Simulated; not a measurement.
ZnS (model structure, within 0.1 Å of Fm-3m, No. 225, 8 atoms in the cell) was calculated with r²SCAN+rVV10 (plane waves, PAW).

Run with plane-wave cutoff 560 eV, 6×16×14 k mesh (along the axes of the cell as run), Fermi–Dirac smearing 0.05 eV, scalar-relativistic PAW data made under PBE.

Cell (relaxed at this level):

ZnS is taken in the cubic space group Fm-3m (No. 225), the rock salt structure, Pearson symbol cF8. Lattice parameters: a = b = c = 5.043 Å, α = β = γ = 90.00°. Zn on 4a is surrounded by 6 S at 2.521 Å (octahedral). S on 4b is coordinated by 6 Zn at 2.521 Å (octahedral). (Neighbours: up to the widest gap in distance over summed covalent radii, below 1.35, at either atom; cation-cation and far metal-metal contacts left out.)

### Question
Predict the band gap.

### Answer

- band gap = 0.11 eV (under three smearing widths, so not firm)

Static lattice: no zero-point or thermal effects.

Computing time: about 70 core-minutes (a rough figure).

A model structure was made by putting elements into a prototype or built by hand; it is no filed structure, need not be a known phase, and can be a saddle point held by its symmetry.
